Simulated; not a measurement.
# RbBr: response to strain

Start from RbBr in the rock salt structure (space group Fm-3m, No. 225; a = 7.018 Å). Axes: x, y, z lie along the cube axes.

Strains are applied to the cell and any free atomic positions relax; under biaxial strain the out-of-plane vector relaxes too.

Calculations: PBE, PAW, 420 eV (no spin-orbit coupling).

Notes on the quantities. pressure: mean of the normal stresses, compression positive.

| variant | pressure | out-of-plane strain |
|---|---|---|
| base | 0.0 kbar | – |
| biaxial strain −3.00 %, plane normal [001], relaxed out of plane | 7.6 kbar | +0.99 % |
| biaxial strain −1.00 %, plane normal [001], relaxed out of plane | 2.2 kbar | +0.32 % |
| biaxial strain −0.50 %, plane normal [001], relaxed out of plane | 1.0 kbar | +0.16 % |
| biaxial strain +0.50 %, plane normal [001], relaxed out of plane | -1.0 kbar | -0.16 % |
| biaxial strain +1.00 %, plane normal [001], relaxed out of plane | -1.8 kbar | -0.31 % |
| biaxial strain +1.50 %, plane normal [001], relaxed out of plane | -2.7 kbar | -0.47 % |
| biaxial strain +2.00 %, plane normal [001], relaxed out of plane | -3.4 kbar | -0.62 % |
| biaxial strain +2.50 %, plane normal [001], relaxed out of plane | -4.1 kbar | -0.77 % |
| biaxial strain +3.00 %, plane normal [001], relaxed out of plane | -4.7 kbar | -0.93 % |

Stability against distortions was not tested.
